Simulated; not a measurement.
MgSe under load (space group I4/mmm), PBEsol with spin-orbit coupling, rigid bands run with an electronic-structure code. Condition of this run: biaxial stress xx = yy = -1 GPa (compression positive) (the target of the relaxation). Band gap 1.57 eV, N_c = 5.51e18 cm⁻³ and N_v = 2.69e19 cm⁻³ at 300 K, conductivity masses along x (a = (0.00, 2.74, 2.71) Å; b = (2.74, 0.00, 2.71) Å; c = (2.74, 2.74, 0.00) Å) of 0.263 mₑ (electrons) and 0.949 mₑ (holes). Take k_BT = 0.02585 eV.

### Question
Find the intrinsic carrier density and the intrinsic Fermi level.

### Answer
n_i = √(N_c N_v) exp(−E_g/2k_BT) = 1.22e19 × exp(−30.37) = 7.9e5 cm⁻³. The level lies (k_BT/2) ln(N_v/N_c) = 20 meV from mid-gap (positive towards the conduction band). Each 0.1 eV added to the gap lowers n_i by a factor of 6.9.

### Question
A film of it is 2 nm thick, with its normal along the direction named. Estimate the confinement energies in an infinite well.

### Answer
ħ²π²/(2m t²) = 0.376 eV·nm²/(m/mₑ × t²) gives 357 meV for electrons and 99.1 meV for holes, so the gap would widen to about 2.03 eV. Finite barriers and nonparabolic bands lower this, and with several valleys or bands the heaviest mass along the normal sets the lowest level, not this average.

### Question
What thermal injection velocity √(2k_BT/πm) limits a ballistic channel along the direction named?

### Answer
1.05e7 cm/s for electrons and 5.52e6 cm/s for holes, a ratio of √(m_h/m_e) = 1.90, for dilute carriers.

Rigid bands with the computed gap; masses take one relaxation time for all states.
